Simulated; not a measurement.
A worked fit of the energy of slabs against their depth, with one run withheld: the (001) slab of Hf (cut from a parent of space group no. 194; 4 atoms in the cell)

```
CELL_PARAMETERS angstrom
      3.20595     0.00000     0.00000
     -1.60298     2.77643     0.00000
      0.00000     0.00000    21.61289
ATOMIC_POSITIONS crystal
  Hf 0.66667 0.33333 0.32388
  Hf 0.33333 0.66667 0.44129
  Hf 0.66667 0.33333 0.55870
  Hf 0.33333 0.66667 0.67612
```
(The smallest cell of the table.)

Method: PBE (plane waves, PAW).

Base settings: basis.ecutwfc = 420 eV; kpoints.mp_grid.grid = 11 11 1; hamiltonian.xc = pbe; hamiltonian.pseudopotentials = {kind: paw} (the program's default PAW files); scf.occupations.method = fermi_dirac; scf.occupations.width = 0.1 eV.

The starting cell has typed, rounded lattice constants, without a prior relaxation at this level. The slab is cut from that crystal, and its faces are unrelaxed. Its lattice was rescaled by up to half a per cent.

Deep slabs follow E = 2Aγ + N·e, so a straight line through E against N gives the surface energy without a separate bulk run; a round N·e is taken off to keep the numbers short. The area A is 8.901 Å².

| atoms N | E − N·(-15721.208 eV) (eV) |
|---|---|
| 4 | 1.3363 |
| 6 | 0.9995 |
| 8 | ? |
| 10 | 0.3294 |
| 12 | -0.0054 |

Q: Fit the line to the 4 rows given and predict the withheld one.

A: Means: x̄ = 8.0000, ȳ = 0.66495. Σ(x − x̄)(y − ȳ) = -6.707 and Σ(x − x̄)² = 40.00, so b = -0.1677 and a = ȳ − b·x̄ = 2.0065; γ = a/2A = 1.806 J/m² (unrelaxed) and e = -15721.3757 eV per atom. The largest residual of the fitted rows is 0.00080. At x = 8 the line gives 0.6649 eV. The run gave 0.6646 eV, a miss of 0.0003 eV. The table is a window of a longer ladder. The rows were chosen because the form fits them, the withheld one included, so this shows the method and is no test of the form.

Left out of this page: 1 run of the series outside the window shown, repeating another row's setting, or not comparable.

Keys are those of the program.
